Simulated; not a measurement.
**A computed series for BeSe: response to strain**

Consider BeSe in the zinc blende structure (space group F-43m, No. 216; a = 5.129 Å). Axes: x, y, z lie along the cube axes.

Strains are applied to the cell and any free atomic positions relax; under biaxial strain the out-of-plane vector relaxes too.

Method: PBEsol (PAW, spin-orbit coupling left out).

Candidates:
(a) biaxial strain +0.83 %, plane normal [111], relaxed out of plane
(b) biaxial strain −1.25 %, plane normal [111], relaxed out of plane
(c) biaxial strain +1.25 %, plane normal [111], relaxed out of plane
(d) biaxial strain −0.42 %, plane normal [111], relaxed out of plane

Order them by out-of-plane strain, highest first.

(b) biaxial strain −1.25 %, plane normal [111], relaxed out of plane (+0.52 %), (d) biaxial strain −0.42 %, plane normal [111], relaxed out of plane (+0.17 %), (a) biaxial strain +0.83 %, plane normal [111], relaxed out of plane (-0.34 %), (c) biaxial strain +1.25 %, plane normal [111], relaxed out of plane (-0.51 %)

Stability against distortions was not tested.
